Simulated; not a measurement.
## (BeTe)12/(CdS)3 zinc blende (111) superlattice on CdS (CdS held in this type, which need not be the stable form)

A (111) superlattice of 12 double layers of BeTe and 3 of CdS (both in the zinc blende type), in-plane lattice that of CdS; the cell holds Be12Te12Cd3S3 (CdS held in this type, which need not be the stable form). Offsets are the edge of CdS less that of BeTe.

Levels used, each named beside its values: PBE (plane waves to 420 eV, PAW); HSE06 (plane waves to 420 eV, PAW). Geometries and values that name no level are of the first. Spin–orbit coupling is left out; with elements this heavy it can move edges by tenths of an eV. Its k-point mesh 9×9×1, Fermi–Dirac width 0.01 eV. HSE06 ran on meshes of its own (6×6×2); its edges and gaps are taken over the mesh and over extra points off it, mostly where PBE has its edges.

The period is 49.02 Å and the in-plane lattice vector is 4.191 Å. The strain of bulk BeTe held on this lattice, in plane and along the normal comes out as +4.64 %, then -1.67 % and the PBE gap of the superlattice over the mesh and listed points off it comes out as 0.42 eV. The slope of the mean potential energy in BeTe is +0.5 MV/cm × e. The slope of the mean potential energy in CdS comes out as +3.1 MV/cm × e and the valence offset, CdS less BeTe (PBE) is -0.88 eV. The conduction offset, CdS less BeTe (PBE) is -1.73 eV. The alignment (PBE) is type II (staggered). The valence offset, CdS less BeTe (HSE06 edges on the PBE line-up) is -1.07 eV, the conduction offset, CdS less BeTe (HSE06 edges on the PBE line-up) is -1.59 eV and the alignment (HSE06 edges on the PBE line-up) is type II (staggered).

```yaml
crystal:
  lattice:
    - [4.19080, 0.00000, 0.00000]
    - [-2.09540, 3.62934, 0.00000]
    - [0.00000, 0.00000, 49.02130]
  atoms:
    - { symbol: Be, position: [0.00000, 0.00000, 0.99819] }
    - { symbol: Te, position: [0.00000, 0.00000, 0.04776] }
    - { symbol: Be, position: [0.33333, 0.66667, 0.06320] }
    - { symbol: Te, position: [0.33333, 0.66667, 0.11321] }
    - { symbol: Be, position: [0.66667, 0.33333, 0.12883] }
    - { symbol: Te, position: [0.66667, 0.33333, 0.17881] }
    - { symbol: Be, position: [0.00000, 0.00000, 0.19443] }
    - { symbol: Te, position: [0.00000, 0.00000, 0.24441] }
    - { symbol: Be, position: [0.33333, 0.66667, 0.26003] }
    - { symbol: Te, position: [0.33333, 0.66667, 0.31001] }
    - { symbol: Be, position: [0.66667, 0.33333, 0.32563] }
    - { symbol: Te, position: [0.66667, 0.33333, 0.37560] }
    - { symbol: Be, position: [0.00000, 0.00000, 0.39121] }
    - { symbol: Te, position: [0.00000, 0.00000, 0.44118] }
    - { symbol: Be, position: [0.33333, 0.66667, 0.45679] }
    - { symbol: Te, position: [0.33333, 0.66667, 0.50676] }
    - { symbol: Be, position: [0.66667, 0.33333, 0.52236] }
    - { symbol: Te, position: [0.66667, 0.33333, 0.57232] }
    - { symbol: Be, position: [0.00000, 0.00000, 0.58792] }
    - { symbol: Te, position: [0.00000, 0.00000, 0.63789] }
    - { symbol: Be, position: [0.33333, 0.66667, 0.65349] }
    - { symbol: Te, position: [0.33333, 0.66667, 0.70349] }
    - { symbol: Be, position: [0.66667, 0.33333, 0.71891] }
    - { symbol: Te, position: [0.66667, 0.33333, 0.76858] }
    - { symbol: Cd, position: [0.00000, 0.00000, 0.79571] }
    - { symbol: S, position: [0.00000, 0.00000, 0.84731] }
    - { symbol: Cd, position: [0.33333, 0.66667, 0.86505] }
    - { symbol: S, position: [0.33333, 0.66667, 0.91717] }
    - { symbol: Cd, position: [0.66667, 0.33333, 0.93507] }
    - { symbol: S, position: [0.66667, 0.33333, 0.98749] }
```
